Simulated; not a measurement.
A computed series for YN: response to strain

Base system: YN in the rock salt structure (space group Fm-3m, No. 225; a = 4.8957 Å).

Strains are applied to the cell and any free atomic positions relax.

Calculations: r2SCAN/PAW, scalar-relativistic without spin-orbit coupling.

```tsv
isotropic strain (%)	pressure (GPa)
-3	18.7
-2.5	15.1
-2	11.7
-1.5	?
-1	5.4
-0.5	2.6
0	0.0
```

Problem. Fit P = P₀ − Bδ + Cδ² with δ = (1 + ε)³ − 1 to the rows shown and predict the withheld row.

Solution. Least squares on the printed values gives P₀ = 0.0 GPa, B = 167 GPa, C = 547 GPa (largest residual 0.0 GPa); this predicts 8.4 GPa, and the run gives 8.4 GPa, in agreement.

Whether these cells are dynamically stable was not tested.
